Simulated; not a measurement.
How the cohesive energy of L1₂ (Cu3Au-type) Ni₃Si moves with the method

No measured value is used here.

| level (code) | value (eV/atom) | cell (Å³/atom) |
|---|---|---|
| LDA | (withheld) | 10.07 |
| PBE | 5.16 | 10.78 |
| PBEsol | (withheld) | 10.36 |
| r²SCAN | 5.09 | 10.40 |
| HSE06 | 3.99 | 10.37 |
| PBE0 | 3.98 | 10.35 |

**Question.** What belongs in the gaps?

**Answer.** 
- LDA, value (eV/atom): 6.44
- PBEsol, value (eV/atom): 5.87

HSE06, PBE0: the run has no spin polarisation, so it can have missed a magnetic state. HSE06, PBE0: the free atom's electronic state is in doubt. Each level is taken at its own relaxed cell. Cutoffs and k meshes differ between the levels. The program's density-functional and Hartree–Fock values are scalar-relativistic unless marked +SOC, with PAW data made under PBE.
